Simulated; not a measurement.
Unnamed-code run on KNbO₃ (Pm-3m, 5 atoms in the cell): self-consistent single point.

Computed with LDA (PW92), default PAW files made with PBE (plane waves; the unnamed code).

```
KNbO3
1.0
    4.03724     0.00000     0.00000
    0.00000     4.03724     0.00000
    0.00000     0.00000     4.03724
K Nb O
1 1 3
Direct
  0.00000   0.00000   0.00000
  0.50000   0.50000   0.50000
  0.00000   0.50000   0.50000
  0.50000   0.00000   0.50000
  0.50000   0.50000   0.00000
```

Reference input (self-consistent single point, DFT, LDA (PW92), plane waves, default PAW files made with PBE): basis.ecutwfc = 420 eV; kpoints.mp_grid.grid = 4 4 4; kpoints.mp_grid.shift = 0.5 0.5 0.5; hamiltonian.xc = lda; hamiltonian.pseudopotentials = {kind: paw} (the program's default PAW files); scf.occupations.method = fixed. This run's input differs from it in these lines:

Unnamed-code input:
```diff
@@ -12,3 +12,3 @@
 basis:
-  ecutwfc: 420.0
+  ecutwfc: 250.0
 kpoints:
```

Log, with long lists cut:

```
SCF iter   1: F=—  HF=-7604.346357 eV  |F-HF|=—  |Δ(HF+E_count)|=         —  Δρ=6.78e-2  dr2=1.60e0  ethr=1.77e-3  ⟨swp⟩=4.0  Hψ=412  notcnv=0  defer=9
all-band conjugate gradients solve this SCF's bands
preconditioner: auto → Resta (q_TF=auto, 2.511 Å⁻¹)
SCF iter   2: F=—  HF=-7603.958431 eV  |F-HF|=—  |Δ(HF+E_count)|=   3.88e-1  Δρ=2.28e-2  dr2=3.11e-1  ethr=1.77e-3  ⟨swp⟩=2.0  Hψ=204  notcnv=0  defer=8
   [... lines left out ...]
SCF iter   5: F=—  HF=-7603.893761 eV  |F-HF|=—  |Δ(HF+E_count)|=   3.73e-5  Δρ=4.85e-4  dr2=2.19e-4  ethr=1.75e-6  ⟨swp⟩=2.0  Hψ=183  notcnv=0  defer=10
SCF iter   6: F=—  HF=-7603.893719 eV  |F-HF|=—  |Δ(HF+E_count)|=   4.19e-5  Δρ=1.34e-4  dr2=1.80e-5  ethr=5.48e-7  ⟨swp⟩=2.0  Hψ=101  notcnv=0  defer=4
SCF iter   7: F=—  HF=-7603.893712 eV  |F-HF|=—  |Δ(HF+E_count)|=   7.88e-6  Δρ=1.67e-5  dr2=3.20e-7  ethr=4.50e-8  ⟨swp⟩=1.8  Hψ=104  notcnv=0  defer=4
SCF iter   8: F=-7603.893712 eV  HF=-7603.893712 eV  |F-HF|=1.89e-9  |Δ(HF+E_count)|=   1.88e-8  Δρ=1.90e-6  dr2=3.63e-9  ethr=2.50e-10  ⟨swp⟩=10.0  Hψ=449  notcnv=0
SCF 1 converged in 8 iterations: F = -7603.893712 eV  dr2 = 3.63e-9
Free energy (F): -7603.893712 eV
Internal energy: -7603.893712 eV  (E = F + TS)
E sigma→0 (E₀):  -7603.893712 eV
Fermi energy:    7.489788 eV
--- Forces (eV/Å), atoms counted from 1 ---
  atom   1  K     -0.00000000    -0.00000000    -0.00000000
   [... zero for the other atoms too ...]
--- Stress (GPa, compression-positive) ---
      -15.436102       0.000000       0.000000
        0.000000     -15.436102       0.000000
        0.000000       0.000000     -15.436102
  P = ⅓ Tr σ = -15.4361 GPa (-154.361 kbar)
  The stress holds the Pulay correction. Without it, at fixed plane waves, as pw.x and ABINIT print it: P = -81.3830 GPa
```

The run converged in 8 iterations. Against the reference run the free energy goes up by 1.25 eV/atom, the pressure goes from -11.24 to -15.44 GPa and the gap on the mesh goes from 2.343 to 2.370 eV.

The starting cell comes from a database of computed structures (which also holds hypothetical and non-ambient phases and stackings), without a prior relaxation at this level. Its lattice was rescaled by a random factor within 2.5 % of one. The unnamed code's pressure includes its estimate of the finite-basis (Pulay) stress. Without the estimate this run gives -81.38 GPa. The cutoff lies below the one recommended for these files. The shifted mesh does not hold Γ, so a gap read on it misses any band edge there.
